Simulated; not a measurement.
# (Al,Ga,In)P: Al₆Ga₅In₅P₁₆

A 32-atom cell of (Al,Ga,In)P started in the zinc blende structure, site fractions Al 0.375, Ga 0.312, In 0.312, short-range order -0.08 among the nearest mixed sites of the first mixed sublattice (0 is random, a negative value favours unlike neighbours), space group P1 at the end.

The mixing enthalpy is taken against the end members in the zinc blende type, relaxed in the same cell and mesh.

Methods: PBE (plane waves to 420 eV, PAW); HSE06 (plane waves to 420 eV, PAW). Geometries and values that name no level are of the first. Scalar-relativistic, without spin–orbit coupling; PBE gaps are too small against experiment. Its k-point mesh 3×3×3, Fermi–Dirac width 0.01 eV. HSE06 ran on meshes of its own (2×2×2); its edges and gaps are taken over the mesh and over extra points off it, mostly where PBE has its edges.

- volume per atom: 22.47 Å³
- Al–P bonds (within 1.22 times the sum of covalent radii): 2.396 Å on average, from 2.368 to 2.429 (24)
- Ga–P bonds (within 1.22 times the sum of covalent radii): 2.403 Å on average, from 2.380 to 2.440 (20)
- In–P bonds (within 1.22 times the sum of covalent radii): 2.549 Å on average, from 2.533 to 2.565 (20)
- mixing enthalpy per site of the mixed sublattice: 32 meV
- departure of the mean lattice parameter from Vegard's line: under 0.15 %, inside the noise of the relaxations
- PBE gap over the mesh and listed points off it: 1.56 eV
- HSE06 gap (2×2×2 mesh): 2.30 eV

```xyz
32
Lattice="-5.6417 5.6444 5.6454 5.6406 -5.6387 5.6387 5.6472 5.6443 -5.6398" Properties=species:S:1:pos:R:3 pbc="T T T"
Al     5.7002     2.8815    -2.7766
Al     5.5972     0.0280     0.0171
Ga     5.5984    -2.8315     2.8287
In     2.8422     5.6737    -2.8155
Ga     0.0508     0.0182     0.0267
Ga     2.8501     2.7730     0.0148
Al     2.8102    -0.0151     2.7788
Al     5.6441     2.8268     2.7668
Ga     2.8026    -2.8200     5.6203
In     0.0054     5.6242    -0.0180
Al    -0.0055     2.7741     2.8271
In     2.8436     5.6620     2.8242
Ga    -0.0042    -0.0153     5.6244
In     2.7977     2.8315     5.6205
In    -2.8342     5.6186     2.8739
Al    -2.8038     2.8724     5.6718
P      1.4484    -1.3677     4.2309
P      6.9907     1.4712     1.3259
P      1.4456     4.0679    -1.4237
P     -1.3581     1.4903     4.3287
P      1.4343     1.4048     1.4294
P      4.2882     4.1773     1.3314
P      4.2196     1.4060     4.0443
P     -4.3191     4.1387     4.3071
P     -1.4241     4.0766     1.4254
P      1.4181     7.2149     1.4153
P      1.2303     4.2685     4.2152
P      4.2950    -4.1824     4.3216
P      1.2649     1.3910     7.0681
P      4.3820     4.2397    -4.2259
P      4.3169     1.4866    -1.3668
P      4.2258    -1.3869     1.4201
```
